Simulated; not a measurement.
System: K3Sb (Fm-3m, No. 225, 4 atoms in the cell; start mp-10159; another space group than a measured phase of this formula). Method: PBEsol (PAW).

Settings: plane-wave cutoff 500 eV, 8×8×8 k mesh, Fermi–Dirac smearing 0.05 eV, scalar-relativistic PAW data made under PBE.

Cell (relaxed at this level):

Space group Fm-3m (No. 225); a = b = c = 8.389 Å, α = β = γ = 90.00°

| atom | site | symmetry | x | y | z |
|---|---|---|---|---|---|
| K | 4b | m-3m | 0.5000 | 0.5000 | 0.5000 |
| K | 8c | -43m | 0.2500 | 0.2500 | 0.2500 |
| Sb | 4a | m-3m | 0.0000 | 0.0000 | 0.0000 |
(The calculation used a cell of 4 atoms; values per cell refer to that cell.)

Predict the band gap.


- band gap: 0.82 eV (on the SCF k mesh)

Note: the relaxation could not lower the start's symmetry, so the cell can be a saddle point above a distorted one.

Spin–orbit coupling is not included; with these elements it can move the gap by several tenths of an eV or more.

The computed numbers hold no vibrational or temperature effects.

Cost on a shared machine: very roughly 50 core-seconds.

A start named mp-… is a Materials Project structure, which need not be a measured phase.

The program is a code for electronic structure.
